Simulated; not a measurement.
**CaTiO3, response to strain**

Start from CaTiO3 in the cubic perovskite structure (space group Pm-3m, No. 221; a = 3.882 Å; a model cell). Axes: x, y, z lie along the cube axes.

Strains are applied to the cell and any free atomic positions relax; under biaxial strain the out-of-plane vector relaxes too; under stress the whole cell relaxes.

Calculations: unnamed code, PBE, PAW, cutoff 420 eV, without spin-orbit coupling, earlier PAW set.

Notes on the quantities. energy relative to the base: free energy F.

```tsv
case	gap character	volume per atom	energy relative to the base	space group
base	indirect, R → Γ	11.70 Å³	0 meV/atom	Pm-3m (No. 221)
biaxial strain −0.79 %, plane normal [001], relaxed out of plane	indirect, A → Γ	11.57 Å³	+1.8 meV/atom	P4/mmm (No. 123)
isotropic strain +1.42 %	indirect, R → Γ	12.21 Å³	+11 meV/atom	Pm-3m (No. 221)
uniaxial strain ε_xx = +0.82 %	indirect, A → Γ	11.80 Å³	+0.8 meV/atom	P4/mmm (No. 123)
uniaxial strain ε_xx = +2.07 %	indirect, A → Γ	11.95 Å³	+4.8 meV/atom	P4/mmm (No. 123)
uniaxial strain ε_zz = −1.11 %	indirect, A → Γ	11.57 Å³	+1.6 meV/atom	P4/mmm (No. 123)
uniaxial stress, 1 GPa compression along x	indirect, A → Γ	11.68 Å³	+0.1 meV/atom	P4/mmm (No. 123)
uniaxial stress, 5 GPa tension along x	indirect, A → Γ	11.83 Å³	+3.6 meV/atom	P4/mmm (No. 123)
```

Stability under load was not tested beyond the relaxation. The final runs are not spin-polarised. Many cubic perovskites are stable only at high temperature; tilts and polar distortions were not tested. Labels are those of the standard path for the cell's own space group.
